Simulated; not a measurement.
A structure of Ru(S,Se)2 alloy cell RuSSe (pyrite start) off equilibrium:

```
CELL_PARAMETERS angstrom
      5.84670     0.00000     5.84670
      0.00000     5.84670     5.84670
     -5.84910    -0.00239     5.84910
ATOMIC_POSITIONS crystal
  Ru 0.00000 0.50000 0.00000
  Ru 0.50000 0.50000 0.50000
  Ru 0.00000 0.50000 0.50000
  Ru 0.50000 0.50000 0.00000
  Ru 0.50000 0.00000 0.00000
  Ru 0.00000 0.00000 0.50000
  Ru 0.00000 0.00000 0.00000
  Ru 0.50000 0.00000 0.50000
  Se 0.57772 0.11709 0.19305
  S  0.06649 0.11997 0.68805
  S  0.93351 0.88004 0.31195
  Se 0.42228 0.88291 0.80696
  S  0.81355 0.87844 0.68805
  Se 0.30520 0.88467 0.19305
  Se 0.69480 0.11533 0.80696
  S  0.18645 0.12156 0.31195
  Se 0.30618 0.38763 0.41855
  S  0.81236 0.37527 0.93709
  S  0.18764 0.62473 0.06291
  Se 0.69382 0.61237 0.58145
  S  0.30802 0.62550 0.68805
  Se 0.81013 0.61215 0.19305
  Se 0.18987 0.38785 0.80696
  S  0.69198 0.37450 0.31195
```

These are r2SCAN (plane waves to 500 eV, PAW) values and carry that method's errors. No spin–orbit coupling; the runs are not spin-polarised. Its k-point mesh 4×4×4, Fermi–Dirac width 0.01 eV.

Q: What forces act on the atoms (eV/Å, in the order given), and what is the pressure?

A: 
| atom | Fx | Fy | Fz |
|---|---|---|---|
| Ru1 | 0.000 | 0.000 | 0.000 |
| Ru2 | 0.000 | 0.000 | 0.000 |
| Ru3 | 0.000 | 0.000 | 0.000 |
| Ru4 | 0.000 | 0.000 | 0.000 |
| Ru5 | 0.000 | 0.000 | 0.000 |
| Ru6 | 0.000 | 0.000 | 0.000 |
| Ru7 | 0.000 | 0.000 | 0.000 |
| Ru8 | 0.000 | 0.000 | 0.000 |
| Se9 | 0.180 | -0.411 | -0.116 |
| S10 | 0.174 | -0.017 | 0.469 |
| S11 | -0.174 | 0.017 | -0.469 |
| Se12 | -0.180 | 0.411 | 0.116 |
| S13 | -0.469 | 0.174 | 0.017 |
| Se14 | 0.116 | 0.180 | 0.411 |
| Se15 | -0.116 | -0.180 | -0.411 |
| S16 | 0.469 | -0.174 | -0.017 |
| Se17 | 0.096 | 0.096 | -0.096 |
| S18 | 0.272 | 0.272 | -0.272 |
| S19 | -0.272 | -0.272 | 0.272 |
| Se20 | -0.096 | -0.096 | 0.096 |
| S21 | -0.017 | -0.469 | -0.174 |
| Se22 | -0.411 | 0.116 | -0.180 |
| Se23 | 0.411 | -0.116 | 0.180 |
| S24 | 0.017 | 0.469 | 0.174 |

Pressure: -2.98 GPa.
